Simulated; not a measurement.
LiH: response to strain

The reference is LiH in the rock salt structure (space group Fm-3m, No. 225; a = 4.007 Å). Axes: x, y, z lie along the cube axes.

Strains are applied to the cell and any free atomic positions relax; under biaxial strain the out-of-plane vector relaxes too; under stress the whole cell relaxes.

The values are results of PBE (plane waves to 420 eV, PAW, no SOC), not measurements.

Notes on the quantities. pressure: mean of the normal stresses, compression positive.

| variant | band gap | volume per atom | electron mass | gap character | pressure |
|---|---|---|---|---|---|
| base | 2.98 eV | 8.04 Å³ | 0.12 mₑ along k, 1.0 mₑ across (at X) | direct at X | 0.00 GPa |
| biaxial strain +1.80 %, plane normal [001], relaxed out of plane | 2.79 eV | 8.29 Å³ | 0.12 mₑ along k, 0.86 mₑ across (at X) | indirect, M → X | -1.00 GPa |
| biaxial strain +1.90 %, plane normal [001], relaxed out of plane | ___ | ___ | 0.12 mₑ along k, 1.0 mₑ across (at X) | indirect, M → X | ___ |
| isotropic strain +1.76 % | 3.02 eV | 8.47 Å³ | 0.12 mₑ along k, 1.0 mₑ across (at X) | direct at X | -1.75 GPa |
| isotropic strain +3.85 % | 3.06 eV | 9.01 Å³ | 0.13 mₑ along k, 1.0 mₑ across (at X) | direct at X | -3.41 GPa |
| uniaxial strain ε_yy = −2.18 % | 2.76 eV | 7.87 Å³ | 0.12 mₑ along k, 1.0 mₑ across (at X) | indirect, M → X | 0.86 GPa |
| uniaxial strain ε_yy = −0.84 % | 2.90 eV | 7.98 Å³ | 0.12 mₑ along k, 1.0 mₑ across (at X) | indirect, M → X | 0.31 GPa |
| uniaxial stress, 5 GPa compression along x | 2.39 eV | 7.75 Å³ | 0.11 mₑ along k, 0.99 mₑ across (at X) | indirect, M → X | – |

Task: Complete the table.

Result: 
- biaxial strain +1.90 %, plane normal [001], relaxed out of plane, band gap: 2.78 eV
- biaxial strain +1.90 %, plane normal [001], relaxed out of plane, volume per atom: 8.30 Å³
- biaxial strain +1.90 %, plane normal [001], relaxed out of plane, pressure: -1.05 GPa

Masses are band curvatures over ±0.01 Å⁻¹ around the edge. Along k means along the line from Γ to the band edge. Stability under load was not tested beyond the relaxation. k-point labels follow each cell's own Brillouin zone.

The program is a first-principles code.
